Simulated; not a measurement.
We consider cubic perovskite TlCdF₃, described by PBEsol+SOC (PAW).

Settings: plane-wave cutoff 520 eV, 8×8×8 k mesh, Fermi–Dirac smearing 0.01 eV, PAW data made under PBE.

Energies at three volumes about the minimum:

```tsv
V (Å³/atom)	E − E_lowest (meV/atom)
16.660	1.48
17.000	0.00
17.340	1.37
```

Fit a parabola by hand: where is the minimum, what lattice constant follows, and what is the bulk modulus?

Slopes: (0.00 − 1.48)/(17.000 − 16.660) = -4.353 and (1.37 − 0.00)/(17.340 − 17.000) = 4.029 meV/Å³. Curvature E″ = 2 × (4.029 − (-4.353))/(17.340 − 16.660) = 24.653 meV/Å⁶. From the middle of the first interval, the slope vanishes at V0 = 16.8300 − (-4.353)/24.653 = 17.007 Å³/atom. B = V0 E″ = 17.007 × 24.653 meV/Å³ × 0.1602 GPa per meV/Å³ = 67.2 GPa. With 5 atoms in the cube, a = (5 × 17.007)^(1/3) = 4.397 Å. The full Birch–Murnaghan fit to all volumes gives V0 = 17.000 Å³/atom and B0 = 67.2 GPa.

The program is a quantum-chemistry and plane-wave code.
